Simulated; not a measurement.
# Point-defect migration in corundum

Some mobile defects of corundum. All values below come from PBE, PAW (plane waves to 420 eV).

Each figure is the lowest single hop between equivalent sites among the routes that converged and passed our checks, counted from the lowest site run. It need not be the barrier to long-range diffusion, and untried routes may lie lower. Climbing-image NEB, static nuclei, fixed cells, no finite-size correction; on the finer meshes named, energies are single points at the band's geometries. Saddle orders were checked for a part of the study's bands only and are not shown. Vacancies start on their lattice site; split forms were not set up. Charge states are imposed.

```
Defect                                                 Route  Hop (Å)  Direction in the unit cell                Neighbours at the saddle                              Cell  Barrier (eV)
------------------------  ----------------------------------  -------  --------------------------  --------------------------------------  --------------------------------  ------------
interstitial O, charge 0                    O moves farthest     1.42          (0.17, 0.34, 0.00)             2 Al at 1.79; 2 O at 1.76 Å  270 sites, 2×2×2 shifted along c          0.77
Al vacancy, charge -3     a nearby Al jumps into the vacancy     2.41         (-0.28, 0.28, 0.03)       O at 1.66, O at 1.67, O at 1.86 Å  270 sites, 2×2×2 shifted along c          1.39
O vacancy, charge 0        a nearby O jumps into the vacancy     2.52        (-0.60, -0.30, 0.00)  2 Al at 1.80, Al at 2.07, Al at 2.08 Å  270 sites, 2×2×2 shifted along c          3.59
```
